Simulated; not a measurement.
```yaml
crystal:
  lattice:
    - [4.42790, 0.00000, 0.00000]
    - [0.00000, 4.42790, 0.00000]
    - [0.00000, 0.00000, 38.75379]
  atoms:
    - { symbol: Cd, position: [0.00000, 0.00000, 0.99473] }
    - { symbol: Te, position: [0.50000, 0.00000, 0.04042] }
    - { symbol: Cd, position: [0.50000, 0.50000, 0.08580] }
    - { symbol: Te, position: [0.00000, 0.50000, 0.13149] }
    - { symbol: Cd, position: [0.00000, 0.00000, 0.17707] }
    - { symbol: Te, position: [0.50000, 0.00000, 0.22256] }
    - { symbol: Hg, position: [0.50000, 0.50000, 0.26865] }
    - { symbol: Se, position: [0.00000, 0.50000, 0.30914] }
    - { symbol: Hg, position: [0.00000, 0.00000, 0.34977] }
    - { symbol: Se, position: [0.50000, 0.00000, 0.38999] }
    - { symbol: Hg, position: [0.50000, 0.50000, 0.43048] }
    - { symbol: Se, position: [0.00000, 0.50000, 0.47077] }
    - { symbol: Hg, position: [0.00000, 0.00000, 0.51121] }
    - { symbol: Se, position: [0.50000, 0.00000, 0.55153] }
    - { symbol: Hg, position: [0.50000, 0.50000, 0.59192] }
    - { symbol: Se, position: [0.00000, 0.50000, 0.63225] }
    - { symbol: Hg, position: [0.00000, 0.00000, 0.67260] }
    - { symbol: Se, position: [0.50000, 0.00000, 0.71296] }
    - { symbol: Hg, position: [0.50000, 0.50000, 0.75327] }
    - { symbol: Se, position: [0.00000, 0.50000, 0.79368] }
    - { symbol: Hg, position: [0.00000, 0.00000, 0.83396] }
    - { symbol: Se, position: [0.50000, 0.00000, 0.87443] }
    - { symbol: Hg, position: [0.50000, 0.50000, 0.91463] }
    - { symbol: Se, position: [0.00000, 0.50000, 0.95537] }
```

Computed with PBE (plane waves to 420 eV, PAW). No spin–orbit coupling; with elements this heavy it can move edges by tenths of an eV. Its k-point mesh 7×7×1, Fermi–Dirac width 0.01 eV.

Task: This cell holds two materials in layers. Name them, and give its gap.

Result: A (001) superlattice of 3 double layers of CdTe and 9 of HgSe (both in the zinc blende type), in-plane lattice that of HgSe; the cell holds Cd3Te3Hg9Se9; its two interfaces are unlike, and offsets are their mean.
| Property | Value |
|---|---|
| strain of bulk CdTe held on this lattice, in plane and along the normal | -5.37 %, then +6.72 % |
| PBE gap of the superlattice over the mesh and listed points off it | under 0.05 eV |
